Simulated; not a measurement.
# Ru, pressure series

The parent structure is Ru in the hcp (Mg type) structure (space group P6_3/mmc, No. 194; a = 2.722 Å, c = 4.291 Å).

Cell and atoms are relaxed at each pressure.

Levels (PAW): PBE (420 eV, scalar-relativistic without spin-orbit coupling); r2SCAN (500 eV, no SOC); PBE+SOC (420 eV, noncollinear with spin-orbit coupling).

Pressures by level, all at the geometries relaxed with PBE:

```tsv
case	PBE	r2SCAN	PBE+SOC
base	0.0 GPa	-6.5 GPa	0.1 GPa
−2 GPa	-2.0 GPa	-8.5 GPa	-1.9 GPa
−1 GPa	-1.0 GPa	-7.5 GPa	-0.9 GPa
0.3 GPa	0.3 GPa	-6.2 GPa	0.4 GPa
1.5 GPa	1.5 GPa	-5.0 GPa	1.6 GPa
3 GPa	3.0 GPa	-3.6 GPa	3.1 GPa
7.5 GPa	7.5 GPa	0.9 GPa	7.6 GPa
10 GPa	10.0 GPa	3.3 GPa	10.1 GPa
```

Higher levels are single points at the geometry relaxed with the first level. The spin-orbit shifts are approximate. Relaxations keep the symmetry of their start, so a distortion to a lower symmetry or another phase is not found.
